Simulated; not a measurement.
TlBr under load (space group P4/mmm), r2SCAN+D4 with spin-orbit coupling, rigid bands. Condition of this run: uniaxial stress zz = -2 GPa (compression positive) (the target of the relaxation). Band gap 1.53 eV, N_c = 4.70e18 cm⁻³ and N_v = 7.98e18 cm⁻³ at 300 K, conductivity masses along y (a = (3.91, 0.00, 0.00) Å; b = (0.00, 3.91, 0.00) Å; c = (0.00, 0.00, 4.22) Å) of 0.315 mₑ (electrons) and 0.553 mₑ (holes). Take k_BT = 0.02585 eV.

Problem. Find the intrinsic carrier density and the intrinsic Fermi level.

Solution. n_i = √(N_c N_v) exp(−E_g/2k_BT) = 6.12e18 × exp(−29.59) = 8.6e5 cm⁻³. The level lies (k_BT/2) ln(N_v/N_c) = 7 meV from mid-gap (positive towards the conduction band). Each 0.1 eV added to the gap lowers n_i by a factor of 6.9.

Problem. What thermal injection velocity √(2k_BT/πm) limits a ballistic channel along the direction named?

Solution. 9.59e6 cm/s for electrons and 7.23e6 cm/s for holes, a ratio of √(m_h/m_e) = 1.32, for dilute carriers.

Problem. A film of it is 3 nm thick, with its normal along the direction named. Estimate the confinement energies in an infinite well.

Solution. ħ²π²/(2m t²) = 0.376 eV·nm²/(m/mₑ × t²) gives 133 meV for electrons and 75.6 meV for holes, so the gap would widen to about 1.74 eV. Finite barriers and nonparabolic bands lower this, and with several valleys or bands the heaviest mass along the normal sets the lowest level, not this average.

Rigid bands with the computed gap; masses take one relaxation time for all states. Geometry: cell and atoms relaxed with r2SCAN+D4.
